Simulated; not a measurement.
ZnSe (F-43m), PBEsol with spin-orbit coupling, rigid bands: N_v = 2.54e19 cm⁻³ at 300 K and a hole conductivity mass of 0.659 mₑ.

Task: For 1e16 holes per cm³ at 300 K, place the Fermi level, estimate the Seebeck coefficient of a parabolic band with constant τ, and give mobility and conductivity for τ = 5 fs.

Result: The level lies k_BT ln(N_v/p) = 0.203 eV above the valence-band maximum. S ≈ +(k_B/e)[ln(N_v/p) + 5/2] = 891 μV/K, against 888 μV/K from the full bands (mean over directions). μ = eτ/m = 13.3 cm²/(V·s) and σ = peμ = 0.0214 S/cm. τ is assumed, not computed.

Band transport and this doping are assumed; polarons and phonon drag are left out.
